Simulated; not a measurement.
S on the 1x1 (110) surface of bcc W, one in a 2x2 cell, energies for each (28.7 Å²). Energies are against ⅛ S8(g), without zero-point or thermal terms; each row is named by its start. Symmetry kept S from sliding sideways off its site as the slab relaxed, so a site here need not be a minimum.

Calculation: PBE (plane waves to 420 eV, PAW).

**Question.** Which site binds most strongly?
A. bridge W-W (span 2.8 Å)
B. bridge W-W (span 3.2 Å)
C. top W

**Answer.** B, bridge W-W (span 3.2 Å). Adsorption energies: bridge W-W (span 3.2 Å) -3.24 eV; bridge W-W (span 2.8 Å) -2.48 eV; top W -1.52 eV.
